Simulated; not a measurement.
Gap of a bare LiF wire along [100], square section, 18 atoms a period at several levels, all on one geometry.

Levels: PBE (plane waves to 420 eV, PAW); r2SCAN (plane waves to 500 eV, PAW); the program with HSE06. Unmarked values and the geometry are of the first. Mesh 1×1×8. No spin polarisation. It repeats along c; a and b span vacuum. An idealised model, cut from the bulk lattice. It keeps the symmetry and period of its start, so it need not be a minimum against all distortions. HSE06 ran on a 1×1×5 mesh and at PBE's edge points.

| level | gap (eV) |
|---|---|
| PBE | 6.78 |
| r2SCAN | … |
| HSE06 | 8.57 |

### Question
Complete the blanks.

### Answer

- r2SCAN, gap (eV): 7.67
